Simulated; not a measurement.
Unnamed-code run on Ba2ScCuO4 (P4/mmm, 8 atoms in the cell): self-consistent single point.

Method of the run: HSE06 (plane waves, PAW; the unnamed code).

```
Ba2ScCuO4
1.0
    4.23210     0.00000     0.00000
    0.00000     4.23210     0.00000
    0.00000     0.00000     8.18550
Ba Sc Cu O
2 1 1 4
Direct
  0.50000   0.50000   0.76798
  0.50000   0.50000   0.23202
  0.00000   0.00000   0.00000
  0.00000   0.00000   0.50000
  0.00000   0.50000   0.00000
  0.50000   0.00000   0.00000
  0.00000   0.00000   0.72467
  0.00000   0.00000   0.27533
```

Reference input (self-consistent single point, DFT, HSE06, plane waves, default PAW files): basis.ecutwfc = 420 eV; kpoints.mp_grid.grid = 4 4 2; hamiltonian.xc = hse06; hamiltonian.pseudopotentials = {kind: paw}, with the files named one by one; scf.occupations.method = fixed. This run's input differs from it in these lines:

Unnamed-code input:
```diff
@@ -16,3 +16,3 @@
 basis:
-  ecutwfc: 420.0
+  ecutwfc: 485.0
 kpoints:
```

Log, with long lists cut:

```
   [... inner SCF lines left out ...]
SCF 1 stopped early in 4 iterations: F = -22940.222145 eV  dr2 = 3.68e-4
Functional: x = pbe(κ = 0.804, μ = 0.2195149727645171) + 0.25 (exact − pbe) at short range (hse, ω = 0.20786987370883472 Å⁻¹), c = pbe(β = 0.06672455060314922); HSE06 as pw.x's `hse` composes it (authors' and Libxc's form: `xc: wpbeh`)
Exchange kernel: α = 0.2500, screened, ω = 0.2079 Å⁻¹, Wigner–Seitz truncation, v(0) = 1038.3567 eV·Å³, q-mesh 4×4×2, nearest image of the exchange supercell L = 16.37 Å, pair-density grid 24×24×45, without the augmentation charges, whose exchange [...]
SCF 2 stopped early in 8 iterations: F = -22948.448845 eV  dr2 = 1.56e-5
hybrid outer 1: dexx = +4.591e-2 eV, tail = 1.48e-4 eV
Exchange kernel: α = 0.2500, screened, ω = 0.2079 Å⁻¹, Wigner–Seitz truncation, v(0) = 1038.3567 eV·Å³, q-mesh 4×4×2, nearest image of the exchange supercell L = 16.37 Å, pair-density grid 24×24×45, without the augmentation charges, whose exchange [...]
SCF 3 converged in 7 iterations: F = -22948.448456 eV  dr2 = 1.23e-9
hybrid outer 2: dexx = +3.976e-6 eV, tail = 6.05e-8 eV, Δε = 4.08e-3 eV (about 1.08e-4 eV left of the loop's levels), ΔF = 2.64e-3 eV/Å (tail 6.98e-4)
the search or the solves at the SCF's close seem to have found levels that the self-consistency loop had missed (the run counts 2) …
hybrid SCF converged: 2 outer / 15 inner (+4 warm-up), last move |dexx| = 3.98e-6 eV, tail = 6.05e-8 eV
Stability not checked (fock_operator)
Free energy (F): -22948.448457 eV
Frozen-core exchange: fock
Internal energy: -22948.448457 eV  (E = F + TS)
E sigma→0 (E₀):  -22948.448457 eV
Fermi energy:    6.932076 eV
--- Forces (eV/Å), atoms counted from 1 ---
   [... lines left out ...]
  atom   8  O      0.00000000     0.00000000     0.40450662
--- Stress (GPa, compression-positive) ---
       -6.650550       0.000000       0.000000
        0.000000      -6.650550       0.000000
        0.000000       0.000000      -7.753973
  P = ⅓ Tr σ = -7.0184 GPa (-70.184 kbar)
  The stress holds the Pulay correction. Without it, at fixed plane waves, as pw.x and ABINIT print it: P = -7.0476 GPa
```

The run converged, with 19 iterations in all over 3 SCF loops. Against the reference run the free energy goes down by 2.5 meV/atom, the pressure stays at -7.02 GPa, the largest force hardly changes (0.637 to 0.636 eV/Å) and the gap on the mesh stays at 3.389 eV.

The starting cell comes from a database of computed structures (which also holds hypothetical and non-ambient phases and stackings), without a prior relaxation at this level. Its lattice was rescaled by a random factor within 2.5 % of one. The unnamed code's pressure includes its estimate of the finite-basis (Pulay) stress.

Cost on one core of a shared machine: roughly 3 min.
